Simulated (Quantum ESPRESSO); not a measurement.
**Worked example: self-consistent single point of ZnNi (P4/mmm, 2 atoms in the cell) in Quantum ESPRESSO**

Computed with LDA (PZ), PSlibrary PAW (LDA) pseudopotentials (plane waves; Quantum ESPRESSO).

This input was run:

```fortran
&control
 calculation = 'scf',
 prefix = 'ZnNi',
 outdir = './out',
 pseudo_dir = './',
 tprnfor = .true.,
 tstress = .true.,
/
&system
 ibrav = 0,
 nat = 2,
 ntyp = 2,
 ecutwfc = 50,
 ecutrho = 300,
 occupations = 'smearing',
 smearing = 'fermi-dirac',
 degauss = 0.0073499,
/
&electrons
 conv_thr = 1.0d-9,
 mixing_beta = 0.5,
/
ATOMIC_SPECIES
Zn    65.3800  Zn.pz-dn-kjpaw_psl.1.0.0.UPF
Ni    58.6934  Ni.pz-n-kjpaw_psl.1.0.0.UPF
ATOMIC_POSITIONS crystal
Zn    0.5000000000    0.5000000000    0.5000000000
Ni    0.0000000000    0.0000000000    0.0000000000
K_POINTS automatic
8 8 7  0 0 0
CELL_PARAMETERS angstrom
   2.7100630000     0.0000000000     0.0000000000
   0.0000000000     2.7100630000     0.0000000000
   0.0000000000     0.0000000000     3.1978600000
```

Log, with long lists cut:

```
     file Zn.pz-dn-kjpaw_psl.1.0.0.UPF: wavefunction(s)  4S 3D renormalized
     file Ni.pz-n-kjpaw_psl.1.0.0.UPF: wavefunction(s)  4S 3D renormalized
     Message from routine setup:
     using ibrav=0 with symmetry is DISCOURAGED, use correct ibrav instead
     G-vector sticks info
     --------------------
     sticks:   dense  smooth     PW     G-vecs:    dense   smooth      PW
     Sum         621     421    137                13877     7607    1407

     bravais-lattice index     =            0
     lattice parameter (alat)  =       5.1213  a.u.
     unit-cell volume          =     158.4947 (a.u.)^3
     number of atoms/cell      =            2
     number of atomic types    =            2
     number of electrons       =        22.00
     number of Kohn-Sham states=           15
     kinetic-energy cutoff     =      50.0000  Ry
     charge density cutoff     =     300.0000  Ry
     scf convergence threshold =      1.0E-09
     mixing beta               =       0.5000
     number of iterations used =            8  plain     mixing
     Exchange-correlation= SLA  PZ   NOGX NOGC
                           (   1   1   0   0   0   0   0)

     crystal axes: (cart. coord. in units of alat)
               a(1) = (   1.000000   0.000000   0.000000 )
               a(2) = (   0.000000   1.000000   0.000000 )
               a(3) = (   0.000000   0.000000   1.179995 )

     reciprocal axes: (cart. coord. in units 2 pi/alat)
               b(1) = (  1.000000  0.000000  0.000000 )
               b(2) = (  0.000000  1.000000  0.000000 )
               b(3) = (  0.000000  0.000000  0.847461 )

     ./Zn.pz-dn-kjpaw_psl.1.0.0.UPF
     Pseudo is Projector augmented-wave + core cor, Zval = 12.0
     Shape of augmentation charge: PSQ
     Using radial grid of 1201 points,  6 beta functions with:
     Q(r) pseudized with 0 coefficients

     ./Ni.pz-n-kjpaw_psl.1.0.0.UPF
     Pseudo is Projector augmented-wave + core cor, Zval = 10.0
     Shape of augmentation charge: PSQ
     Using radial grid of 1195 points,  6 beta functions with:
     Q(r) pseudized with 0 coefficients

     atomic species   valence    mass     pseudopotential
     Zn               12.00    65.38000     Zn( 1.00)
     Ni               10.00    58.69340     Ni( 1.00)

     16 Sym. Ops., with inversion, found

   Cartesian axes

     site n.     atom                  positions (alat units)
         1        Zn     tau(   1) = (   0.5000000   0.5000000   0.5899974  )
         2        Ni     tau(   2) = (   0.0000000   0.0000000   0.0000000  )

     number of k points=    60  Fermi-Dirac smearing, width (Ry)=  0.0073
                       cart. coord. in units 2pi/alat
        k(    1) = (   0.0000000   0.0000000   0.0000000), wk =   0.0044643
        k(    2) = (   0.0000000   0.0000000   0.1210659), wk =   0.0089286
        k(    3) = (   0.0000000   0.0000000   0.2421318), wk =   0.0089286
   [... 57 lines left out ...]

     Dense  grid:    13877 G-vectors     FFT dimensions: (  30,  30,  36)

     Smooth grid:     7607 G-vectors     FFT dimensions: (  24,  24,  27)

     Initial potential from superposition of free atoms

     starting charge      21.9971, renormalised to      22.0000

     Self-consistent Calculation

     iteration #  1     ecut=    50.00 Ry     beta= 0.50
     Davidson diagonalization with overlap
     ethr =  1.00E-02,  avg # of iterations =  3.5

     total energy              =    -419.02745957 Ry
     estimated scf accuracy    <       0.33126287 Ry

     iteration #  2     ecut=    50.00 Ry     beta= 0.50
     Davidson diagonalization with overlap
     ethr =  1.51E-03,  avg # of iterations =  2.7

     total energy              =    -418.96805916 Ry
     estimated scf accuracy    <       2.50750746 Ry

     iteration #  3     ecut=    50.00 Ry     beta= 0.50
     Davidson diagonalization with overlap
     ethr =  1.51E-03,  avg # of iterations =  2.2

     total energy              =    -419.22638585 Ry
     estimated scf accuracy    <       0.00526593 Ry

   [... 4 blocks of this kind left out ...]

     iteration #  8     ecut=    50.00 Ry     beta= 0.50
     Davidson diagonalization with overlap
     ethr =  4.23E-08,  avg # of iterations =  2.0

     total energy              =    -419.22925281 Ry
     estimated scf accuracy    <       0.00000034 Ry

     iteration #  9     ecut=    50.00 Ry     beta= 0.50
     Davidson diagonalization with overlap
     ethr =  1.53E-09,  avg # of iterations =  3.6

     End of self-consistent calculation

          k = 0.0000 0.0000 0.0000 (   945 PWs)   bands (ev):

     2.7494   5.3467   5.4345   6.2338   6.2338   6.4165  10.6776  10.8969
    12.1528  12.1528  12.3823  16.6974  22.5064  22.5064  22.8729

          k = 0.0000 0.0000 0.1211 (   953 PWs)   bands (ev):

     3.0564   5.3751   5.4948   6.2293   6.2293   6.4234  10.6500  10.7626
    12.0509  12.0509  12.3734  14.9886  22.9941  22.9941  25.1966

   [... 58 blocks of this kind left out ...]

     the Fermi energy is    13.0842 ev

!    total energy              =    -419.22925291 Ry
     estimated scf accuracy    <          8.6E-10 Ry
     smearing contrib. (-TS)   =      -0.00207316 Ry
     internal energy E=F+TS    =    -419.22717975 Ry

     The total energy is F=E-TS. E is the sum of the following terms:
     one-electron contribution =     -59.31381123 Ry
     hartree contribution      =      62.55941339 Ry
     xc contribution           =     -87.48120869 Ry
     ewald contribution        =    -163.44444365 Ry
     one-center paw contrib.   =    -171.54712958 Ry

     convergence has been achieved in   9 iterations

     Forces acting on atoms (cartesian axes, Ry/au):

     atom    1 type  1   force =     0.00000000    0.00000000    0.00000000
     atom    2 type  2   force =     0.00000000    0.00000000    0.00000000

     Total force =     0.000000     Total SCF correction =     0.000000

          total   stress  (Ry/bohr**3)                   (kbar)     P=     -117.40
  -0.00082760   0.00000000   0.00000000         -121.74        0.00        0.00
   0.00000000  -0.00082760   0.00000000            0.00     -121.74        0.00
   0.00000000   0.00000000  -0.00073909            0.00        0.00     -108.72

   JOB DONE.
```

The run converged in 9 iterations.

The starting cell comes from a database of computed structures (which also holds hypothetical and non-ambient phases and stackings), without a prior relaxation at this level. Its lattice was rescaled by up to half a per cent. Spin polarisation is off. With a pressure of about -12 GPa the cell is away from its equilibrium volume at this level.
